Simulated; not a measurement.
Base system: Mg2Sn (space group Fm-3m, No. 225; a = 6.761 Å).

Structures relaxed with r2SCAN, PAW, 500 eV (no spin-orbit coupling).

Base:

Simulated powder pattern, Cu Kα1, λ = 1.54056 Å (kinematic, ideal powder, no thermal factors, no anomalous dispersion; the 14 strongest lines at most, above 2 %, up to 2θ = 90°):

```
2θ (°)  I/Imax (%)    hkl
------  ----------  -----
22.76          100  (111)
26.34           16  (200)
37.60           83  (220)
44.40           50  (311)
46.49          4.7  (222)
54.22           14  (400)
59.55           21  (331)
61.26          6.2  (420)
67.85           28  (422)
72.59           15  (333)
80.25          8.5  (440)
84.75           15  (531)
86.24          3.3  (442)
```

Now apply this change: a hydrostatic pressure of 4.5 GPa.

Q: Where do the lines fall after the change?

A: 
Simulated powder pattern, Cu Kα1, λ = 1.54056 Å (kinematic, ideal powder, no thermal factors, no anomalous dispersion; the 14 strongest lines at most, above 2 %, up to 2θ = 90°):

| 2θ (°) | d (Å) | I/Imax (%) | hkl |
|---|---|---|---|
| 23.40 | 3.798 | 100 | (111) |
| 27.09 | 3.289 | 16 | (200) |
| 38.68 | 2.326 | 82 | (220) |
| 45.71 | 1.983 | 50 | (311) |
| 47.86 | 1.899 | 4.7 | (222) |
| 55.86 | 1.644 | 14 | (400) |
| 61.39 | 1.509 | 20 | (331) |
| 63.16 | 1.471 | 6.1 | (420) |
| 70.01 | 1.343 | 27 | (422) |
| 74.96 | 1.266 | 15 | (511) |
| 82.97 | 1.163 | 8.4 | (440) |
| 87.70 | 1.112 | 15 | (531) |
| 89.27 | 1.096 | 3.3 | (442) |

The indices refer to the base's conventional cell; one index is shown for lines that coincide.

Load acts through the strain it causes; cell and atoms are relaxed under it. No phonon test of stability was made.
